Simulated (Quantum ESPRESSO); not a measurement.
A user runs Quantum ESPRESSO on Os (P6_3/mmc, 4 atoms in the cell) and asks whether the run is sound. The aim is a self-consistent single point with DFT, PBE, plane waves, PseudoDojo standard norm-conserving (PBE) pseudopotentials.

Cell that was meant: a = 2.7230 Å, b = 2.7230 Å, c = 8.7613 Å, α = 90.00°, β = 90.00°, γ = 120.00°.

Part of the input:

```fortran
/
&system
  ibrav = 0
  nat = 3
  ntyp = 1
  ecutwfc = 75
  occupations = 'smearing'
```

Output (repeated stretches shortened):

```
     Message from routine setup:
     using ibrav=0 with symmetry is DISCOURAGED, use correct ibrav instead
     G-vector sticks info
   [... lines left out ...]
                       cart. coord. in units 2pi/alat
        k(    1) = (   0.0000000   0.0000000   0.0000000), wk =   0.0055096
        k(    2) = (   0.0000000   0.0000000   0.1035999), wk =   0.0110193
        k(    3) = (   0.0000000   0.1049728   0.0000000), wk =   0.0330579
   [... 29 lines left out ...]

     Dense  grid:    33337 G-vectors     FFT dimensions: (  30,  30,  96)

     Initial potential from superposition of free atoms

     starting charge      47.9994, renormalised to      48.0000
     Self-consistent Calculation

     iteration #  1     ecut=    75.00 Ry     beta= 0.30

     Threshold (ethr) on eigenvalues was too large:
     Diagonalizing with lowered threshold

     total energy              =    -606.94062267 Ry
     estimated scf accuracy    <       0.22649549 Ry

     iteration #  2     ecut=    75.00 Ry     beta= 0.30

     total energy              =    -606.91581032 Ry
     estimated scf accuracy    <       0.53215401 Ry

     iteration #  3     ecut=    75.00 Ry     beta= 0.30

     total energy              =    -606.96455535 Ry
     estimated scf accuracy    <       0.20097181 Ry

   [... 9 blocks of this kind left out ...]

     iteration # 13     ecut=    75.00 Ry     beta= 0.30

     total energy              =    -606.97515859 Ry
     estimated scf accuracy    <          5.5E-10 Ry

     iteration # 14     ecut=    75.00 Ry     beta= 0.30
     End of self-consistent calculation

     the Fermi energy is    18.3059 ev

!    total energy              =    -606.97515859 Ry
     estimated scf accuracy    <          3.5E-11 Ry
     smearing contrib. (-TS)   =       0.00058133 Ry
     internal energy E=F+TS    =    -606.97573991 Ry

     convergence has been achieved in  14 iterations

     Forces acting on atoms (cartesian axes, Ry/au):

     atom    1 type  1   force =    -0.00000000   -0.00000000    0.04047062
     atom    2 type  1   force =     0.00000000   -0.00000000   -0.04047062
     atom    3 type  1   force =     0.00000000    0.00000000    0.00000000

     Total force =     0.057234     Total SCF correction =     0.000003

          total   stress  (Ry/bohr**3)                   (kbar)     P=     -109.78
  -0.00051334  -0.00000000   0.00000000          -75.51       -0.00        0.00
  -0.00000000  -0.00051334  -0.00000000           -0.00      -75.51       -0.00
   0.00000000  -0.00000000  -0.00121203            0.00       -0.00     -178.30

   JOB DONE.
```

Can these results be used? Check the input.

The run is not sound. The fault is an atom count that does not match the list of atoms. The program trusts the stated count: too many runs off the end of the list, too few drops the atoms past the count, here with only a warning that the line was ignored. To fix it, make the count match the list. The run converged in 14 iterations without an error; against the sound input the free energy goes up by 657 meV/atom, the pressure goes from 6.94 to -10.98 GPa and the largest force goes from 0.000 to 1.041 eV/Å. The full log also holds: “Warning: card OS    0.6666666667    0.3333333333    0.7500000000 ignored”.

An input that runs soundly differs in these lines (not the only fix; some lines may just follow from the change or write a value another way):
```diff
-  nat = 3
+  nat = 4
```

With that input, the run converged in 12 iterations: free energy E − TS -11013.7188 eV; Fermi level (on the code's own zero) 26.02 eV; pressure 6.94 GPa (DFT, PBE, plane waves, PseudoDojo standard norm-conserving (PBE) pseudopotentials).

On the sound input: the starting cell was generated: these elements placed on a structure prototype, without a prior relaxation; it need not be a known phase or ordering of this composition. Spin polarisation is off. With a pressure of about 7 GPa the cell is away from its equilibrium volume at this level.
